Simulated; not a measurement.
InP, response to strain

Take InP in the zinc blende structure (space group F-43m, No. 216; a = 5.8784 Å) as the base. Axes: x, y, z lie along the cube axes.

Strains are applied to the cell and any free atomic positions relax.

Calculations: PBEsol, no SOC.

Candidates:
(a) uniaxial strain ε_zz = −2.00 %
(b) uniaxial strain ε_zz = −1.50 %
(c) uniaxial strain ε_zz = +2.50 %

Notes on the quantities. energy relative to the base: free energy F.

**Question.** Order them by energy relative to the base, lowest first.

**Answer.** (b) uniaxial strain ε_zz = −1.50 % (+1.7 meV/atom), (a) uniaxial strain ε_zz = −2.00 % (+3.0 meV/atom), (c) uniaxial strain ε_zz = +2.50 % (+4.6 meV/atom)

Stability against distortions was not tested.
